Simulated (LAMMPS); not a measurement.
Melts of CdSe (zinc blende) with 25 % of Cd sites Hg cooled to 300 K at several rates.

Computed with classical MD, pair style sw, file CdTeZnSeHgS0.sw, run in LAMMPS.

```tsv
cooling rate (K/s)	energy above the crystal	state	density	coordination number of Cd by Se	rough cost
1e+12	0.182 eV/atom	partly crystallised	6.08 g/cm³ (one sample)	3.86 (counted to 3.30 Å)	60 core-minutes
1e+13	0.259 eV/atom	glass	5.99 g/cm³ (one sample)	3.79 (counted to 3.30 Å)	6 core-minutes
1e+14	0.319 eV/atom	glass	5.94 g/cm³ (one sample)	3.67 (counted to 3.26 Å)	2.0 core-minutes
```

Costs are rough and include melting and analysis.

Caution: the real material is a solid solution of CdSe and HgSe, which melts over a range of temperatures, not at one point, and loses volatile elements such as mercury when heated open.

Caution (row 1e+12): the cell keeps the atom count and shape of the starting crystal, which eases freezing.
